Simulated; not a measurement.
Short convergence ladders for a (110) slab of AlSb (cut from a parent of space group no. 216; 8 atoms in the cell)

```yaml
crystal:
  lattice:
    - [6.12158, 0.00000, 0.00000]
    - [0.00000, 4.32861, 0.00000]
    - [0.00000, 0.00000, 20.49289]
  atoms:
    - { symbol: Al, position: [0.00000, 0.25000, 0.44719] }
    - { symbol: Al, position: [0.50000, 0.75000, 0.34158] }
    - { symbol: Al, position: [0.00000, 0.25000, 0.65842] }
    - { symbol: Al, position: [0.50000, 0.75000, 0.55281] }
    - { symbol: Sb, position: [0.25000, 0.25000, 0.34158] }
    - { symbol: Sb, position: [0.75000, 0.75000, 0.44719] }
    - { symbol: Sb, position: [0.25000, 0.25000, 0.55281] }
    - { symbol: Sb, position: [0.75000, 0.75000, 0.65842] }
```

Base method: PBE (plane waves, PAW).

Base settings: basis.ecutwfc = 30.9 Ry; kpoints.mp_grid.grid = 4 5 1; hamiltonian.xc = pbe; hamiltonian.pseudopotentials = {kind: paw} (the program's default PAW files); scf.occupations.method = fermi_dirac; scf.occupations.width = 0.0007 Ry.

The count of work is k-points × plane waves × bands × iterations; it is no time. Core times come from one kind of shared machine, to one figure, and other load on it can shift them by a factor of two or more, so they don't rank the steps; runs under 30 s give none.

**The k-point mesh**

Only quantities that move along the ladder and can be compared are tabulated.

```tsv
kpoints.mp_grid.grid	free energy less the last step's (meV/atom)	largest difference of a force vector from the last step's (eV/Å)	gap on the mesh (eV)	count of work / last	core time / last (rough)
1 2 1	155.78	0.500	0.692	0.047	–
2 2 1	152.05	0.217	0.665	0.083	–
2 3 1	41.70	0.053	0.545	0.083	–
3 4 1	12.47	0.030	0.610	0.12	–
4 5 1	4.23	0.014	0.565	0.19	–
4 6 1	1.38	0.008	0.574	0.25	0.6
5 7 1	0.56	0.004	0.585	0.25	0.7
6 8 1	0.24	0.002	0.565	0.42	0.8
7 9 1	0.12	0.001	0.573	0.42	0.9
8 11 1	0.02	0.000	0.567	0.62	2
9 12 1	0.01	0.000	0.571	0.73	2
10 14 1	0.00	0.000	0.568	1.0	1
```

Coarsest kpoints.mp_grid.grid that holds the forces within 0.02 eV/Å of the last step, with all finer ones: 4 5 1, at 0.19 of the last step's count of work; the step before is off by 0.030 eV/Å.

Coarsest kpoints.mp_grid.grid that holds the free energy within 0.5 meV/atom of the last step, with all finer ones: 6 8 1, at 0.42 of the last step's count of work; the step before is off by 0.56 meV/atom.

The gap on the mesh jumps up and down from mesh to mesh; it is no smooth measure of convergence.

**The depth of the slab**

On a (110) slab of AlSb (cut from a parent of space group no. 216; 4 atoms in the cell), and deeper slabs.

Surface energy = (E_slab − N e_bulk)/2A, with e_bulk from the bulk crystal on its finest mesh (195 k-points); errors per atom of slab and bulk, whose meshes differ, grow with N. The small, steady rise over the last steps is of the size of this mesh error and is no sure effect of depth.

The mesh stays at the base's, so the ladder's end is converged at best in this setting alone.

Only quantities that move along the ladder and can be compared are tabulated.

```tsv
atoms	unrelaxed surface energy (J/m²)	gap on the mesh (eV)	count of work / last	core time / last (rough)
4	0.745	0.809	0.038	–
8	0.914	0.565	0.11	–
12	0.955	0.581	0.20	0.4
16	0.967	0.587	0.36	0.3
20	0.973	0.560	0.51	0.9
24	0.978	0.541	0.69	2
28	0.983	0.531	1.0	1
```

Smallest size that holds the unrelaxed surface energy within 0.1 J/m² of the last step, with all finer ones: 8, at 0.11 of the last step's count of work; the step before is off by 0.24 J/m².

Smallest size that holds the gap on the mesh within 0.1 eV of the last step, with all finer ones: 8, at 0.11 of the last step's count of work; the step before is off by 0.28 eV.

On the base run: the starting cell has typed, rounded lattice constants, without a prior relaxation at this level. The slab is cut from that crystal, and its faces are unrelaxed. Its lattice was rescaled by up to half a per cent. Spin-orbit coupling is off. In the base run, forces exceed 1 eV/Å.

Keys are those of the program.
